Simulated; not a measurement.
# A computed series for BeSe: pressure series

The parent structure is BeSe in the zinc blende structure (space group F-43m, No. 216).

```
BeSe
1.0
    0.00000     2.58889     2.58889
    2.58889     0.00000     2.58889
    2.58889     2.58889     0.00000
Se Be
1 1
Direct
  0.75000   0.75000   0.75000
  0.00000   0.00000   0.00000
```

Cell and atoms are relaxed at each pressure.

Levels (PAW): PBE (420 eV, scalar-relativistic without spin-orbit coupling); PBEsol (420 eV, without spin-orbit coupling).

The base cell above is that of PBE; each level relaxes its own structures.

| case | shift of the gap caused by the change, PBE | shift of the gap caused by the change, PBEsol |
|---|---|---|
| pressure −2 GPa | +0.06 eV | +0.06 eV |
| pressure −1 GPa | +0.03 eV | +0.03 eV |
| pressure 0.3 GPa | -0.01 eV | -0.01 eV |
| pressure 0.7 GPa | -0.02 eV | -0.02 eV |
| pressure 1.5 GPa | -0.04 eV | -0.04 eV |
| pressure 3 GPa | -0.08 eV | -0.08 eV |
| pressure 5 GPa | -0.13 eV | -0.13 eV |
| pressure 7.5 GPa | -0.19 eV | -0.19 eV |
| pressure 10 GPa | -0.25 eV | -0.25 eV |

The shifts at the two levels agree to within 0.01 eV, though the gaps themselves differ: without load, 2.67 eV in PBE and 2.47 eV in PBEsol, both indirect (Γ to X). They put the cases in the same order.

Load acts through the strain it causes; cell and atoms are relaxed under it. No phonon test of stability was made. Competing high-pressure phases were not computed.
